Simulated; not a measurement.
## Worked sum: reaction energy

We look at the reaction energy. Reaction: SnO2 (rutile) + 4 HCl (gas) → 2 H2O (gas) + SnCl4 (gas). The sign is products less reactants.

SnO2 (rutile, P4₂/mnm), 6 atoms in the cell. Conventional cell: a = b = 4.8275 Å, c = 3.2380 Å, α = β = γ = 90.00°.

The program with PAW potentials; structures come from PBE relaxations, nuclei static, no net charge. The program runs with its PAW set soft_1. Other levels take these structures, unless marked own geometry. A dispersion term (D3(BJ), or D4 for r2SCAN) was computed beside these levels and is taken off wherever the name lacks it. Spin-orbit coupling is left out.

Total energies of the cells in eV, at zero smearing width. They compare only within one column; the weights balance every element.

| cell | atoms | weight | PBE | r2SCAN (own geometry) |
|---|---|---|---|---|
| SnO2 (rutile) | 6 | −1 | -14318.15143 | -14352.56746 |
| H2O (gas) | 3 | +4 | -599.22672 | -600.37389 |
| SnCl4 (gas) | 5 | +2 | -10346.93191 | -10378.18832 |
| HCl (gas) | 2 | −8 | -1096.23379 | -1100.43780 |

PBE: − (-14318.15143) + 4 × (-599.22672) + 2 × (-10346.93191) − 8 × (-1096.23379) = -2.749 eV; dividing by 2 gives -1.37 eV.

r2SCAN (own geometry): − (-14352.56746) + 4 × (-600.37389) + 2 × (-10378.18832) − 8 × (-1100.43780) = -1.802 eV; dividing by 2 gives -0.90 eV.

What follows from the PBE value: Per mole of the reaction as written, -1.374 eV × 96.485 = -132.6 kJ.
